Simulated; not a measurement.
Functionals compared on the (100) surface of rock-salt HfC in its 1x1 cell (cut with top plane C + Hf, bottom plane C + Hf), outermost plane spacing 2.33 Å in the ideal cut, in the program (plane waves, PAW). The structure was relaxed with PBE; the other rows are single points on it, each with its references at the same level. Cutoff 420 eV (500 eV for r2SCAN).

Set-up: 12 atoms, C6Hf6, 11.6 Å thick at the start; mesh 11x11x1; 0.1 eV smearing; dipole correction on; all atoms relaxed; start symmetry kept, larger cells not searched; no spin, no spin-orbit, no U. These notes are the PBE run's.

```
functional  surface energy (J/m²)  work function of the top face (eV)          rough cost of the single point
----------  ---------------------  ----------------------------------  --------------------------------------
PBE                          1.71                                4.09                                       –
LDA                          2.12                                4.45                 roughly 70 core-seconds
PBEsol                       1.97                                4.20  about 80 core-seconds (a rough figure)
RPBE                         1.51                                3.93         around 100 core-seconds (rough)
r2SCAN                       1.87                                4.15           very roughly 2.0 core-minutes
```

The program is a quantum-chemistry and plane-wave code.
